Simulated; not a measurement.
NiAs-type CoSb, treated with r²SCAN0 (PAW).

Numerical settings: plane-wave cutoff 520 eV, 9×9×6 k mesh (along the axes of the cell as run), Fermi–Dirac smearing 0.05 eV, no spin polarisation, scalar-relativistic PAW data made under PBE.

Computed at the level's own relaxed cell.

Predict the equilibrium lattice constant a and c axis length.


equilibrium lattice constant a: 3.796 Å
c axis length: 5.143 Å

Note: the run has no spin polarisation, so it can have missed a magnetic state.

Spin–orbit coupling is not included.

The result took around 2.2 core-hours (rough).
